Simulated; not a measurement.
# Mg2Ge: strain along the normal

Mg2Ge (antifluorite, Fm-3m, 21.483 Å³/atom at rest) under an equal strain ε in the (111) plane with the normal axis free, as in a coherent film. PBEsol in a plane-wave DFT program (PAW, default set), 420 eV, 13×13×13 Γ-centred mesh, Fermi-Dirac smearing 0.05 eV; ions are relaxed within the symmetry of each cell.

Here s stands for strain and y for normal strain.

```csv
strain (%),normal strain (%)
-2.50,?
-1.25,0.55
-0.83,0.36
-0.42,0.18
0.00,0.00
0.42,-0.19
0.83,-0.35
1.25,-0.53
```

**Question.** Fit y against s with a straight line, and predict the withheld value at s = -2.50.

**Answer.** Means: s 0, y 0.003. About the means, the sum of products is -2.0947 and the sum of squares of s is 4.8556; the slope is their ratio. Least squares gives y = 0.003 - 0.4314·s. Residuals (row less fit): 0.008, -0.001, -0.004, -0.003, -0.012, 0.005, 0.006; standard error 0.008 (degrees of freedom: 5). The slope, -0.43 ± 0.00, is the elastic response of the normal axis. At the withheld row, y = 0.003 - 0.4314 × (-2.50) = 1.081%. The calculation gives 1.15%, 0.069% above the prediction (4.1 % of the range of y in the table). The row lies outside the fitted rows, so this is an extrapolation. From the scatter of the fitted rows alone, a prediction at this place has a standard error of 0.012%, so the miss is 5.8 times that.

One order more, fitted to all 13 runs of the series, follows each within 0.01, so the miss is the next term of a smooth law. This level leaves no gap over 0.05 eV at strain -2.50, -1.25, -0.83, 0.83, 1.25, where the mesh may be coarse. Rows are the converged runs of the series near zero and its far end; series whose fitted rows scatter by over a few per cent of the range, as at a crossing or softening among them, aren't shown in this form. Most that stay on the fit to the last digits aren't either.
